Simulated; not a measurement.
A working input for a (001) slab of Be (cut from a parent of space group no. 194; 4 atoms in the cell) (DFT, PBE, plane waves, PAW files):

Input:
```yaml
crystal:
  lattice:
    - [2.264780, 0.000000, 0.000000]
    - [-1.132390, 1.961357, 0.000000]
    - [0.000000, 0.000000, 21.361100]
  atoms:
    - { symbol: Be, position_ang: [-0.026651, 1.306234, 9.737030] }
    - { symbol: Be, position_ang: [1.118990, 0.633724, 8.029189] }
    - { symbol: Be, position_ang: [0.022726, 1.293795, 13.383391] }
    - { symbol: Be, position_ang: [1.149714, 0.688960, 11.572568] }
basis:
  ecutwfc: 420.0
kpoints:
  mp_grid: { grid: [22, 22, 1] }
hamiltonian:
  xc: pbe
  pseudopotentials: { paw: { folder: ./paw }, kind: paw }
scf:
  occupations: { method: cold, width: 0.1 }
output:
  forces: true
  eigenvalues: true
  stress: true
```

The run converged in 9 iterations: free energy E − TS (on the zero of these files) -370.0313 eV; Fermi level (on the code's own zero) -0.99 eV; pressure averaged over the cell with its vacuum -1.25 GPa; largest force (vector length) 0.562 eV/Å. Each of these slips is then made, one at a time:

(1)
```diff
-  occupations: { method: cold, width: 0.1 }
+  occupations: { method: fixed }
```

(2)
```diff
-  atoms:
+ atoms:
```

Q: Predict the outcome of each change.

A: 
(1) Fixed (insulator-type) occupations in a metal. The run converged in 15 iterations without an error; against the sound input the free energy goes up by 152 meV/atom and the largest force goes from 0.562 to 0.475 eV/Å. The full log also holds (shortened here): “WARN: iter 1: σ=0 fill of 4 bands saw a band overlap (occupied -2.8608 eV > unoccupied -4.6133 eV) — on an unconverged iterate often a transient of an (band_overlap_at_count)”.

(2) Broken indentation. The program stopped before any SCF iteration.
```
Error: YAML parse error: error: line 2 column 3: crystal: missing field `atoms` (a structure is typed as `lattice` and `atoms`, a molecule's as `atoms` in Å alone, or read from a run's directory, `checkpoint`)
 --> <input>:2:3
  |
1 | crystal:
2 |   lattice:
  |   ^ crystal: missing field `atoms` (a structure is typed as `lattice` and `atoms`, a mo [...]
```

The starting cell comes from a database of computed structures (which also holds hypothetical and non-ambient phases and stackings), without a prior relaxation at this level. The slab is cut from that crystal, and its faces are unrelaxed. Its atoms were displaced at random.

Left out of this page: 2 runs of the series outside the window shown, repeating another row's setting, or not comparable; 1 run of the series stopped by limits of time or memory.
